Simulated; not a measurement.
Start from CdSe in the zinc blende structure (space group F-43m, No. 216; a = 6.133 Å). Axes: x, y, z lie along the cube axes.

Calculations: r2SCAN (PAW; 500 eV plane waves; no spin-orbit coupling).

Strains are applied to the cell, with all other cell strains held at zero (no lateral relaxation), and any free atomic positions relax.

One change was made to it. Results:

```tsv
quantity	base	after
shortest interatomic distance	2.656 Å	2.647 Å
electron mass	0.093 mₑ (at Γ)	0.094 mₑ (at Γ)
```

Task: Which of these changes matches the shifts?
A. uniaxial strain ε_zz = −3.00 %
B. uniaxial strain ε_zz = −2.00 %
C. uniaxial strain ε_zz = −1.00 %

Result: C, uniaxial strain ε_zz = −1.00 %. For comparison, the electron mass in the other runs: uniaxial strain ε_zz = −3.00 % gives 0.096 mₑ (at Γ); uniaxial strain ε_zz = −2.00 % gives 0.095 mₑ (at Γ).

The levels and masses belong to the bands next to the band gap. Masses are band curvatures over ±0.01 Å⁻¹ around the edge. Whether these cells are dynamically stable was not tested.
